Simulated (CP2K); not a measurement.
Input and output of a self-consistent single point for Ge (R-3m, 2 atoms in the cell) (CP2K).

Method: PBE, GPW, DZVP-MOLOPT-SR-GTH basis, GTH-PBE potentials (GTH_POTENTIALS) (CP2K).

The change in words: lattice scaled by 0.98. Reference geometry:
```xyz
2
Lattice="4.0208 0.0000 0.0000 2.0104 3.4821 0.0000 2.0104 1.1607 3.2830" Properties=species:S:1:pos:R:3 pbc="T T T"
Ge     0.0408     0.0236     0.0167
Ge     2.0104     1.1607     0.8207
```

Reference input (self-consistent single point, DFT PBE, GPW, DZVP-MOLOPT-SR-GTH basis, GTH-PBE potentials (GTH_POTENTIALS)): CUTOFF = 400 Ry; REL_CUTOFF = 50 Ry; SMEAR/METHOD = FERMI_DIRAC; ELECTRONIC_TEMPERATURE = 116.05 K; KPOINTS/SCHEME = MONKHORST-PACK 7 7 7; XC_FUNCTIONAL = PBE; Ge/BASIS_SET = DZVP-MOLOPT-SR-GTH; Ge/POTENTIAL = GTH-PBE-q4; METHOD = GPW; EPS_DEFAULT = 1e-10; NGRIDS = 5; SCF_GUESS = ATOMIC. This run's input differs from it in these lines:

```diff
@@ -63,5 +63,5 @@
     &CELL
-      A 4.02081400 0.00000000 0.00000000
-      B 2.01040700 3.48212700 0.00000000
-      C 2.01040700 1.16070900 3.28298100
+      A 3.94039800 0.00000000 0.00000000
+      B 1.97019900 3.41248500 0.00000000
+      C 1.97019900 1.13749500 3.21732100
       PERIODIC XYZ
@@ -69,4 +69,4 @@
     &COORD
-      Ge       0.04082735     0.02357168     0.01666769
-      Ge       2.01040700     1.16070900     0.82074525
+      Ge       0.04001080     0.02310025     0.01633434
+      Ge       1.97019900     1.13749500     0.80433025
     &END COORD
```

The program printed (abridged):

```
 SCF WAVEFUNCTION OPTIMIZATION

  Step     Update method      Time    Convergence         Total energy    Change
     1 NoMix/Diag. 0.30E+00      -     0.57816315        -7.9402046141 -7.94E+00
     2 Broy./Diag. 0.30E+00      -     0.00512100        -7.7974058675  1.43E-01
     3 Broy./Diag. 0.30E+00      -     0.01642790        -7.7876271505  9.78E-03
     4 Broy./Diag. 0.30E+00      -     0.00206311        -7.8297600419 -4.21E-02
     5 Broy./Diag. 0.30E+00      -     0.00262143        -7.8493602486 -1.96E-02
     6 Broy./Diag. 0.30E+00      -     0.00012707        -7.8516862835 -2.33E-03
     7 Broy./Diag. 0.30E+00      -     0.00005386        -7.8524052164 -7.19E-04
     8 Broy./Diag. 0.30E+00      -     0.00000292        -7.8524646527 -5.94E-05
     9 Broy./Diag. 0.30E+00      -     0.00000208        -7.8525027789 -3.81E-05
    10 Broy./Diag. 0.30E+00      -     0.00000015        -7.8525095051 -6.73E-06
  *** SCF run converged in    10 steps ***

  Overlap energy of the core charge distribution:               0.00000003673417
  Self energy of the core charge distribution:                -16.71672840141500
  Core Hamiltonian energy:                                      4.06166552330680
  Hartree energy:                                               7.17959121388539
  Exchange-correlation energy:                                 -2.37703785943016
  Electronic entropic energy:                                  -0.00000001821854
  Fermi energy:                                                 0.19458055213419

  Total energy:                                                -7.85250950513693
  Total energy (extrapolated to T->0):                         -7.85250949602766

   [... lines left out ...]

 STRESS| Analytical stress tensor [bar]
 STRESS|                        x                   y                   z
 STRESS|      x        9.44201928414E+04   1.33383117134E+04   9.43161747677E+03
 STRESS|      y        1.33383117134E+04   7.90183500471E+04   5.44536699892E+03
 STRESS|      z        9.43161747677E+03   5.44536699892E+03   7.51683377207E+04
 STRESS| 1/3 Trace                                             8.28689602031E+04
```

The run converged in 10 iterations. Against the reference run the free energy rises by 48.1 meV/atom, the pressure goes from 3.45 to 8.29 GPa and the largest force goes from 0.580 to 0.681 eV/Å.

The starting cell has typed, rounded lattice constants, without a prior relaxation at this level. Its lattice was rescaled by up to half a per cent. One atom was moved a little off its site on purpose. For this run, on top of that: lattice scaled by 0.98. Values carry the incompleteness of an atom-centred basis. With a pressure of about 8 GPa the cell is away from its equilibrium volume at this level.
